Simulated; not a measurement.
Functionals compared on a 2x1 cell of the clean (101) (indexed on the two-atom tetragonal cell) surface of TiAl (cut with top plane Al + Ti), in the program (plane waves, PAW). The structure was relaxed with PBE; the other rows are single points on it. Cutoff 420 eV (500 eV for r2SCAN).

Set-up: 16 atoms, 7.1 Å thick at the start (thin: gaps and levels are the slab's own); mesh 5x6x1; 0.1 eV smearing; dipole correction on; 8 atoms held, the rest relaxed; symmetry of the start imposed; no spin, no spin-orbit, no U. These notes are the PBE run's.

| functional | work function of the top face (eV) | rough cost of the single point |
|---|---|---|
| PBE | 4.30 | – |
| RPBE | [?] | around 29 core-seconds (rough) |
| r2SCAN | 4.37 | roughly 60 core-seconds |

Task: What belongs in the gaps?

Result: 
- RPBE, work function of the top face (eV): 4.20

The program is an electronic-structure code.
